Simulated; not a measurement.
A structure of hcp Zr (0 0 1) on 4H silicon carbide (0 0 1) (film strained to the substrate, faces as cut) off equilibrium:

```xyz
20
Lattice="3.0941 0.0000 0.0476 1.5470 2.6796 -0.0104 2.0473 0.9264 31.1992" Properties=species:S:1:pos:R:3 pbc="T T T"
Si     4.7965     2.4712     3.5262
Si     4.7453     2.5341     8.5854
Si     1.6605     0.7210     6.0311
Si     3.3716     1.4796     1.0788
C      4.7636     2.4988     5.4117
C      4.7521     2.5398    10.4793
C      1.6584     0.7404     7.9260
C      3.2601     1.5696     2.9118
Si     4.7371     2.5520    13.6638
Si     4.6864     2.5623    18.7983
Si     1.6363     0.7699    16.1935
Si     3.1985     1.6530    11.1106
C      4.7381     2.5500    15.5542
C      4.6417     2.5876    20.6287
C      1.6022     0.7691    18.0698
C      3.1976     1.6526    13.0067
Zr     3.0741     1.7065    21.7830
Zr     4.5117     0.8548    24.7039
Zr     2.5084     1.9670    27.4045
Zr     3.9324     1.4564    30.1747
```

These are PBE (plane waves to 420 eV, PAW) values and carry that method's errors. Spin–orbit coupling is left out; the runs are not spin-polarised. Its k-point mesh 12×12×1, Fermi–Dirac width 0.05 eV.

Q: What forces act on the atoms (eV/Å, in the order given), and what is the pressure?

A: 
```json
[
 {"atom": "Si1", "Fx": "0.032", "Fy": "-0.015", "Fz": "0.617"},
 {"atom": "Si2", "Fx": "0.050", "Fy": "-0.040", "Fz": "0.131"},
 {"atom": "Si3", "Fx": "0.065", "Fy": "-0.020", "Fz": "0.015"},
 {"atom": "Si4", "Fx": "-0.123", "Fy": "0.109", "Fz": "-0.732"},
 {"atom": "C5", "Fx": "0.044", "Fy": "-0.022", "Fz": "0.068"},
 {"atom": "C6", "Fx": "-0.049", "Fy": "0.019", "Fz": "-0.069"},
 {"atom": "C7", "Fx": "-0.009", "Fy": "-0.009", "Fz": "-0.032"},
 {"atom": "C8", "Fx": "0.127", "Fy": "-0.123", "Fz": "0.259"},
 {"atom": "Si9", "Fx": "0.032", "Fy": "-0.034", "Fz": "-0.048"},
 {"atom": "Si10", "Fx": "-0.019", "Fy": "0.030", "Fz": "-1.371"},
 {"atom": "Si11", "Fx": "-0.048", "Fy": "-0.031", "Fz": "-0.470"},
 {"atom": "Si12", "Fx": "0.026", "Fy": "-0.040", "Fz": "0.021"},
 {"atom": "C13", "Fx": "-0.054", "Fy": "0.046", "Fz": "0.284"},
 {"atom": "C14", "Fx": "-0.019", "Fy": "0.003", "Fz": "1.428"},
 {"atom": "C15", "Fx": "-0.002", "Fy": "0.040", "Fz": "1.110"},
 {"atom": "C16", "Fx": "-0.037", "Fy": "0.027", "Fz": "0.107"},
 {"atom": "Zr17", "Fx": "-0.003", "Fy": "0.028", "Fz": "-1.032"},
 {"atom": "Zr18", "Fx": "-0.028", "Fy": "0.012", "Fz": "0.111"},
 {"atom": "Zr19", "Fx": "0.030", "Fy": "-0.016", "Fz": "-0.311"},
 {"atom": "Zr20", "Fx": "-0.016", "Fy": "0.037", "Fz": "-0.085"}
]
```

Pressure: 3.32 GPa.
